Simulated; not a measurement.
**V_Al+Fe_Al in fcc Al**

The numbers are results of PBE, PAW (plane waves to 420 eV), not measurements. Details: 108-site cell; 4×4×4 shifted k-points; start: the Al site; Al 2.86 Å away; no Hubbard U; not converged in cell size; the relaxation kept the symmetry of the starting site; relaxed from one start, so a lower configuration may exist.

Neighbours after relaxation, in Å: of the emptied site: Al 2.62, Al 2.62, Al 2.63, Al 2.63; of the Fe atom: Al 2.59, Al 2.66, Al 2.66, Al 2.66, Al 2.66, Al 2.72, Al 2.72, Al 2.72 (the shell may go on).

Formation energies E_f are those of the neutral cell. Chemical conditions: impurity bounded by its compound with the host (Δμ(Al) = 0.00 eV, Δμ(Fe) = -0.63 eV, bounded by AlFe (Pm-3m); only phases computed here count, gases as isolated molecules at 0 K). Reference phases: Al: fcc Al, Fe: bcc Fe, ferromagnetic.

The name describes the start; the neighbours show where the atoms ended.

```json
[
 {"charge": "0", "moment (μB)": "quenched", "point group": "C2v", "largest move off a lattice site (Å)": "0.29", "E_f, impurity bounded by its compound with the host (eV)": "0.66"}
]
```

Point groups are those of the whole cell at tolerances of 0.03 and 0.1 Å ("near" where only the looser one holds); none is given for unsettled states.

Starting moments that weren't kept: charge 0 began with 3 μB and ended with 0.0.

All states together cost very roughly 3 core-hours.
